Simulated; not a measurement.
## Alloy series in BeS

The parent structure is BeS in the zinc blende structure (space group F-43m, No. 216; a = 4.838 Å).

The other end (x = 1) is BeP in the zinc blende structure (space group F-43m, No. 216; a hypothetical phase, not in the database extracts checked): 14.84 Å³/atom, gap zero; this end may not be an ambient phase.

P replaces a fraction x of S; each row is one arrangement (x, atoms in the cell, starting space group or random), fully relaxed.

Levels (PAW): PBEsol (420 eV, scalar-relativistic without spin-orbit coupling); r2SCAN (500 eV, no spin-orbit coupling).

Pressures by level, all at the geometries relaxed with PBEsol:

```
case                           PBEsol   r2SCAN
----------------------------  -------  -------
base                          0.0 GPa  1.9 GPa
x(P) = 0.5, 8 atoms, P-4m2    0.0 GPa      ___
x(P) = 0.667, 6 atoms, I-4m2  0.0 GPa  2.1 GPa
x(P) = 0.667, 6 atoms, P3m1   0.0 GPa  2.1 GPa
```

Question: Some entries are withheld; estimate them.

Answer: 
- x(P) = 0.5, 8 atoms, P-4m2, r2SCAN: 2.0 GPa

Single points use the geometry relaxed with PBEsol. Their cutoffs differ, which shifts pressures a little. These are small ordered cells, not random alloys; other orderings at the same x differ. Stability against distortions was not tested. All final runs are without spin polarisation. An odd electron count without spin: BeP. Under x(P) = 0.5, 8 atoms, P-4m2 and x(P) = 0.667, 6 atoms, I-4m2 the cell changed shape so far that it is another structure.
